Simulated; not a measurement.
A self-consistent single point of a (001) slab of Os (cut from a parent of space group no. 194; 4 atoms in the cell) with the unnamed code.

Method of the run: PBE, PAW files (plane waves; the unnamed code).

The change in words: lattice scaled in the plane by 0.97; basis.ecutwfc: 420 eV → 250 eV. Reference geometry:
```xyz
4
Lattice="2.7527 0.0000 0.0000 -1.3763 2.3839 0.0000 0.0000 0.0000 16.5710" Properties=species:S:1:pos:R:3 pbc="T T T"
Os     0.0000     0.0000    11.5710
Os     0.0000     0.0000     7.1904
Os     0.0000     1.5893     5.0000
Os     1.3763     0.7946     9.3807
```

Reference input (self-consistent single point, DFT, PBE, plane waves, PAW files): basis.ecutwfc = 420 eV; kpoints.mp_grid.grid = 9 9 1; hamiltonian.xc = pbe; hamiltonian.pseudopotentials = {kind: paw} (the program's default PAW files); scf.occupations.method = methfessel_paxton; scf.occupations.width = 0.136 eV. This run's input differs from it in these lines:

Unnamed-code input:
```diff
@@ -2,4 +2,4 @@
   lattice:
-    - [2.75268400, 0.00000000, 0.00000000]
-    - [-1.37634200, 2.38389400, 0.00000000]
+    - [2.67010300, 0.00000000, 0.00000000]
+    - [-1.33505200, 2.31237700, 0.00000000]
     - [0.00000000, 0.00000000, 16.57100000]
@@ -11,3 +11,3 @@
 basis:
-  ecutwfc: 420.0 eV
+  ecutwfc: 250.0 eV
 kpoints:
```

The program printed (abridged):

```
SCF iter   1: F=—  HF=-45539.416646 eV  |F-HF|=—  |Δ(HF+E_count)|=         —  Δρ=4.83e-2  dr2=4.51e0  ethr=3.10e-3  ⟨swp⟩=7.4  Hψ=2012  notcnv=0
all-band conjugate gradients solve this SCF's bands
preconditioner: auto → LDOS
SCF iter   2: F=—  HF=-45539.105200 eV  |F-HF|=—  |Δ(HF+E_count)|=   3.11e-1  S|Δr|=    0.00e0  Δρ=3.90e-2  dr2=3.62e0  ethr=3.10e-3  ⟨swp⟩=3.1  Hψ=1196  notcnv=0  defer=15
   [... lines left out ...]
SCF iter   8: F=—  HF=-45538.232780 eV  |F-HF|=—  |Δ(HF+E_count)|=   9.93e-7  S|Δr|=    0.00e0  Δρ=1.60e-5  dr2=4.77e-7  ethr=7.84e-9  ⟨swp⟩=2.8  Hψ=798  notcnv=0  defer=13
SCF iter   9: F=—  HF=-45538.232780 eV  |F-HF|=—  |Δ(HF+E_count)|=   8.20e-8  S|Δr|=    0.00e0  Δρ=7.10e-6  dr2=3.02e-7  ethr=1.56e-10  ⟨swp⟩=12.1  Hψ=2311  notcnv=0
SCF iter  10: F=-45538.232780 eV  HF=-45538.232780 eV  |F-HF|=2.39e-8  |Δ(HF+E_count)|=   5.32e-9  S|Δr|=    0.00e0  Δρ=1.77e-6  dr2=2.71e-8  ethr=1.56e-10  ⟨swp⟩=3.9  Hψ=1763  notcnv=0
SCF 1 converged in 10 iterations: F = -45538.232780 eV  dr2 = 2.71e-8
Stability not checked (fill_not_monotonic)
Free energy (F): -45538.232780 eV
Internal energy: -45538.226598 eV  (E = F + TS)
E sigma→0 (E₀):  -45538.231235 eV
Entropy (-TS):   -0.006182 eV (-1.546 meV/atom)
Fermi energy:    11.886081 eV
--- Forces (eV/Å), atoms counted from 1 ---
  atom   1  Os     0.00000000    -0.00000000    -0.25194718
  atom   2  Os    -0.00000000    -0.00000000    -0.28689300
  atom   3  Os    -0.00000000     0.00000000    -0.29343317
  atom   4  Os     0.00000000     0.00000000     0.83221936
--- Stress (GPa, compression-positive) ---
       10.995092       0.000000      -0.000000
        0.000000      10.995092       0.000000
       -0.000000       0.000000       1.352865
  P = ⅓ Tr σ = 7.7810 GPa (77.810 kbar)
  The stress holds the Pulay correction. Without it, at fixed plane waves, as pw.x and ABINIT print it: P = -23.4941 GPa
```

The run converged in 10 iterations. Against the reference run the free energy rises by 680 meV/atom and the largest force goes from 1.257 to 0.832 eV/Å. Both changes act at once, and at 250 eV the basis is far from converged (see the large Pulay correction to the pressure), so these differences can't be read as the effect of the strain.

The starting cell was generated: these elements placed on a structure prototype, without a prior relaxation; its layers stack as in double hcp (ABAC), not as in osmium's stable hcp phase (ABAB). The slab is cut from that crystal, and its faces are unrelaxed. Its lattice was rescaled in the plane by a random factor within 2.5 % of one. For this run, on top of that: lattice scaled in the plane by 0.97. Spin-orbit coupling is off. Spin polarisation is off. The two faces of this cut differ, and no dipole correction was used. The cutoff lies below the one recommended for these files.
